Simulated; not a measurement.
An input (Kohn–Sham DFT with the r2SCAN functional, run with PAW and 500 eV plane waves, no spin-orbit coupling):

Input:
```yaml
crystal:
  lattice:
    - [-1.5352110821, 1.5352110821, 1.5352110821]
    - [1.5352110821, -1.5352110821, 1.5352110821]
    - [1.5352110821, 1.5352110821, -1.5352110821]
  atoms:
    - { symbol: Os, position: [0, 0, 0] }
basis: { ecutwfc: 500, ecutrho_ratio: 4, xc_grid: 4, fft_grid_basis: typed }
kpoints: { mp_grid: { grid: [21, 21, 21] } }
hamiltonian:
  xc: r2scan
  dispersion: none
  pseudopotentials: { kind: paw }
scf: { occupations: { method: fermi_dirac, width: 0.05 }, convergence: { dr2_threshold: 0.0000000001 } }
output: { forces: true, stress: true }
checkpoint: { write: state.ck, write_every: 1000 }
```

Question: Which symmetry and how many k-points will the program report, and about how many plane waves at Γ?

Answer: Space group Im-3m (ITA 229) with 48 operations, k-points 286 of 9261, and 369 plane waves at Γ.

Relaxations started from symmetric cells, and stability against distortions was not tested. All final runs are without spin polarisation. The cell is Fe, after this change: Fe → Os; the result is a hypothetical phase, not in the database extracts checked.
